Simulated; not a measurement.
# By hand: reaction energy

Consider the reaction energy. Reaction: KFe2(CN)6 (F-43m) + Na (bcc) → NaFe2(CN)6 (F-43m) + K (bcc). A negative value means that the right-hand side lies lower.

NaFe2(CN)6 (F-43m), 15 atoms in the cell; this is a structure built by hand that this text hasn't matched to a measured one; spin state with PBE: net moment 5.0 μB a cell. Conventional cell: a = b = c = 10.253 Å, α = β = γ = 90.00°. The cubic symmetry holds Na at the centre of its cage. Na is small for this cage and may lie lower off centre, which would lower the reaction energy.

KFe2(CN)6 (F-43m), 15 atoms in the cell; this is a structure built by hand that this text hasn't matched to a measured one; spin state with PBE: net moment 5.0 μB a cell. Conventional cell: a = 10.263 Å, b = 10.263 Å, c = 10.263 Å, α = 90.00°, β = 90.00°, γ = 90.00°.

Method: PAW, neutral cells at 0 K with nuclei at rest, on structures from PBE. The program runs with its default PAW set. Other levels take these structures. The lattices are those relaxed with PBE, so at other levels the solids can be strained. A dispersion term (D3(BJ), or D4 for r2SCAN) was computed beside these levels and is taken off wherever the name lacks it. The d electrons get no Hubbard U. No search over spin orders was made beyond those shown. Where moments are parallel, another order may lie lower.

Total energies of the cells in eV, at zero smearing width. They compare only within one column; the weights balance every element.

| cell | atoms | weight | r2SCAN |
|---|---|---|---|
| NaFe2(CN)6 (F-43m) | 15 | +1 | -14277.43224 |
| K (bcc) | 1 | +1 | -1542.47772 |
| KFe2(CN)6 (F-43m) | 15 | −1 | -14332.41323 |
| Na (bcc) | 1 | −1 | -1488.61466 |

r2SCAN: (-14277.43224) + (-1542.47772) − (-14332.41323) − (-1488.61466) = 1.118 eV.

What follows from the r2SCAN value: Per mole of the reaction as written, 1.118 eV × 96.485 = 107.9 kJ.
